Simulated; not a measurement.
Band offsets of CdTe less CdSe at a (110) junction, both in the zinc blende type (CdSe held in this type, which need not be the stable form) on the lattice of CdSe, plain interfaces, from a 7/7 superlattice relaxed at PBE. Every level ran on that geometry; hybrids on coarser meshes.

Levels used, each named beside its values: PBE (plane waves to 420 eV, PAW); r2SCAN (plane waves to 500 eV, PAW); HSE06 (plane waves to 420 eV, PAW). Geometries and values that name no level are of the first. No spin–orbit coupling; with elements this heavy it can move edges by tenths of an eV. Its k-point mesh 6×4×1, Fermi–Dirac width 0.01 eV. HSE06 ran on meshes of its own (5×3×5, 5×3×4, 4×3×1); its edges and gaps are taken over the mesh and over extra points off it, mostly where PBE has its edges.

```json
[
 {"level": "r2SCAN", "valence offset (eV)": "+0.91", "conduction offset (eV)": "+0.82", "alignment": "type II"},
 {"level": "HSE06", "valence offset (eV)": "[?]", "conduction offset (eV)": "[?]", "alignment": "–"}
]
```

Question: Some entries are withheld; supply them.

Answer: 
- HSE06, valence offset (eV): +1.00
- HSE06, conduction offset (eV): +0.80

Question: Why is there no PBE row?

Answer: PBE closes the gap, or all but closes it, in a layer or in the superlattice, so band counts don't tell its edges and its line-up can't be trusted.
